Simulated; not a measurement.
Output of an unnamed-code run (abridged):

```
WARN the atoms were moved onto the symmetric positions of the space group found under crystal.symmetry.tolerance 1.0e-5 (fractional …
WARN dft: RAYON_NUM_THREADS=1 ignored (pool sized by the plan → 1); use --threads N
Pseudopotentials: kind: paw
Pseudopotential: Cl, paw, valence charge 7
Pseudopotential: K, paw, valence charge 9
Crystal: 8 atoms, lattice volume = 460.258 Å³
Basis set: ecut = 420.4159175005146 eV, 9087 PW (Γ), exchange–correlation on 60×90×320 points (8 copies of the dense FFT grid, shifted against one another)
Bands: 40, of which v1, the nominal top of the filled ones, is band 32 counted from 1 (31 counted from 0)
Symmetry: 16 space group operations
Space group: P4/nmm (ITA 129), of the structure as read, at distance tolerance 7.7e-5 Å
k-points: 10 of 49
Initial density: superposition of atomic densities (neutral atoms: chi_scale 0, normalization atom), corrected by the library's trained network
Initial wavefunctions: pseudopotential atomic-orbital guess
Eigensolver: davidson
Functional: x = pbe(κ = 0.804, μ = 0.2195149727645171), c = pbe(β = 0.06672455060314922)
SCF iter   1: F=—  HF=-10484.593712 eV  |F-HF|=—  |Δ(HF+E_count)|=         —  Δρ=3.53e-4  dr2=1.28e-3  ethr=1.77e-3  ⟨swp⟩=10.2  Hψ=1998  notcnv=0
all-band conjugate gradients solve this SCF's bands
preconditioner: auto → Resta (q_TF=auto, 1.964 Å⁻¹)
SCF iter   2: F=—  HF=-10484.594671 eV  |F-HF|=—  |Δ(HF+E_count)|=   9.59e-4  Δρ=1.61e-4  dr2=1.70e-4  ethr=2.00e-6  ⟨swp⟩=2.9  Hψ=927  notcnv=0  defer=21
SCF iter   3: F=—  HF=-10484.594814 eV  |F-HF|=—  |Δ(HF+E_count)|=   1.42e-4  Δρ=6.53e-5  dr2=1.70e-5  ethr=2.66e-7  ⟨swp⟩=2.0  Hψ=707  notcnv=0  defer=21
SCF iter   4: F=—  HF=-10484.594853 eV  |F-HF|=—  |Δ(HF+E_count)|=   3.95e-5  Δρ=2.38e-5  dr2=2.38e-6  ethr=2.66e-8  ⟨swp⟩=2.3  Hψ=708  notcnv=0  defer=21
iter 5 did not close the SCF: its close was put off for the readings that it lacked (scf_convergence_deferred on its scf_iter line)
SCF iter   5: F=-10484.594862 eV  HF=-10484.594862 eV  |F-HF|=1.20e-7  |Δ(HF+E_count)|=   8.90e-6  Δρ=2.87e-6  dr2=2.95e-8  ethr=3.72e-9  ⟨swp⟩=3.1  Hψ=657  notcnv=0  defer=21
SCF iter   6: F=-10484.594862 eV  HF=-10484.594862 eV  |F-HF|=1.64e-8  |Δ(HF+E_count)|=   1.11e-7  Δρ=8.07e-7  dr2=3.25e-9  ethr=4.62e-11  ⟨swp⟩=9.3  Hψ=1902  notcnv=0
SCF 1 converged in 6 iterations: F = -10484.594862 eV  dr2 = 3.25e-9
SCF converged after 6 iterations
Free energy (F): -10484.594862 eV
Harris-Foulkes:  -10484.594862 eV  (|F-HF|=1.64e-8)
Internal energy: -10484.594862 eV  (E = F + TS)
E sigma→0 (E₀):  -10484.594862 eV
Fermi energy:    0.185608 eV
--- Per-component energies (eV) ---
  E_band       = -732.420204
  E_kinetic    = 1664.257204
  E_local      = -20084.824318  (includes V_loc(G=0)·N_el)
  E_nonlocal   = 164.175356
  E_hartree    = 9389.489998
  E_xc         = -972.609693
  E_vxc        = -1151.975262  (∫ρ·V_xc dr)
  E_paw        = -5764.674616  (= ΣΔE_a)
  E_vpaw       = -103.030724  (= ΣTr[D̂ρ^β])
  E_aug_tail   = 0.000344  (compensation charges beyond the density's cutoff)
  E_ewald      = 5119.590862
  E_smearing   = -0.000000  (= −TS)
  E_closure    = -0.000000  (closes the sum)
  Σ components = -10484.594862   (vs F -10484.594862, Δ=0.00e0)
--- Forces (eV/Å), atoms counted from 1 ---
  atom   1  Cl     0.00000000     0.00000000    -0.02600592
  atom   2  Cl     0.00000000     0.00000000    -0.09509517
  atom   3  Cl     0.00000000     0.00000000     0.09509517
  atom   4  Cl     0.00000000     0.00000000     0.02600592
  atom   5  K      0.00000000     0.00000000    -0.01353703
  atom   6  K      0.00000000     0.00000000     0.01185581
  atom   7  K      0.00000000     0.00000000    -0.01185581
  atom   8  K      0.00000000     0.00000000     0.01353703
  max |Σ_I F_I| component: 1.73e-18 eV/Å
--- Stress (GPa, compression-positive) ---
        0.232168       0.000000       0.000000
        0.000000       0.232168       0.000000
        0.000000       0.000000       0.315774
  P = ⅓ Tr σ = 0.2600 GPa (2.600 kbar)
  The stress holds the Pulay correction. Without it, at fixed plane waves, as pw.x and ABINIT print it: P = 0.2593 GPa
--- Band table (eV; the first three rows and the last of 10) ---
  k-point 0: bands = ["-29.8045", "-29.8045", "-29.4850", "-29.4778", "-14.5085", "-14.4772", "-14.3069", "-14.2880", "-13.3388", "-13.3196", "-13.2674", "-13.2674", "-13.2674", "-13.2674", "-12.9946", "-12.9946", "-12.9656", "-12.9656", "-12.9608", [...]
  k-point 1: bands = ["-29.8038", "-29.8038", "-29.4839", "-29.4774", "-14.5352", "-14.5080", "-14.3525", "-14.3361", "-13.3386", "-13.3226", "-13.2639", "-13.2639", "-13.2186", "-13.2166", "-12.9897", "-12.9746", "-12.9664", "-12.9635", "-12.9067", [...]
  k-point 2: bands = ["-29.8022", "-29.8022", "-29.4813", "-29.4768", "-14.5911", "-14.5736", "-14.4427", "-14.4319", "-13.3355", "-13.3263", "-13.2561", "-13.2561", "-13.1283", "-13.1210", "-12.9778", "-12.9597", "-12.9529", "-12.9338", "-12.8279", [...]
  k-point 9: bands = ["-29.7978", "-29.7978", "-29.4747", "-29.4743", "-14.4600", "-14.4577", "-14.2812", "-14.2798", "-13.3358", "-13.3355", "-13.3164", "-13.3136", "-13.2982", "-13.2960", "-13.0716", "-13.0437", "-13.0276", "-13.0039", "-12.9181", [...]
```

The structure:

```
CELL_PARAMETERS angstrom
      4.43436     0.00000     0.00000
     -4.43436     4.43436     0.00000
      0.00000     0.00000    23.40668
ATOMIC_POSITIONS crystal
  Cl 0.00000 0.50000 0.43302
  Cl 0.00000 0.00000 0.29906
  Cl 0.00000 0.50000 0.70094
  Cl 0.00000 0.00000 0.56698
  K  0.00000 0.00000 0.43302
  K  0.00000 0.50000 0.29906
  K  0.00000 0.00000 0.70094
  K  0.00000 0.50000 0.56698
```

**Question.** Reconstruct the input of this run.

**Answer.** Other spellings and defaults could give the same log, and not every line can be read from it. The input that was run (DFT, PBE, plane waves, default PAW files):

Unnamed-code input:
```yaml
# KCl
crystal:
  lattice:
    - [4.43435900, 0.00000000, 0.00000000]
    - [-4.43435900, 4.43435900, 0.00000000]
    - [0.00000000, 0.00000000, 23.40667800]
  atoms:
    - { symbol: Cl, position: [0.00000000, 0.50000000, 0.43301700] }
    - { symbol: Cl, position: [0.00000000, 0.00000000, 0.29906000] }
    - { symbol: Cl, position: [0.00000000, 0.50000000, 0.70094000] }
    - { symbol: Cl, position: [0.00000000, 0.00000000, 0.56697900] }
    - { symbol: K, position: [0.00000000, 0.00000000, 0.43301700] }
    - { symbol: K, position: [0.00000000, 0.50000000, 0.29906000] }
    - { symbol: K, position: [0.00000000, 0.00000000, 0.70094000] }
    - { symbol: K, position: [0.00000000, 0.50000000, 0.56697900] }
basis:
  ecutwfc: 30.9 Ry
kpoints:
  mp_grid:
    grid: [7, 7, 1]
hamiltonian:
  xc: pbe
  pseudopotentials:
    kind: paw
scf:
  occupations:
    method: fermi_dirac
    width: 0.0015 Ry
output:
  forces: true
  eigenvalues: true
  stress: true
```

The starting cell has typed, rounded lattice constants, without a prior relaxation at this level. The slab is cut from that crystal, and its faces are unrelaxed. Its lattice was rescaled by up to half a per cent. Spin polarisation is off, though cut faces can carry moments; a gap of a slab can lie between surface states.

The unnamed code is a first-principles code.
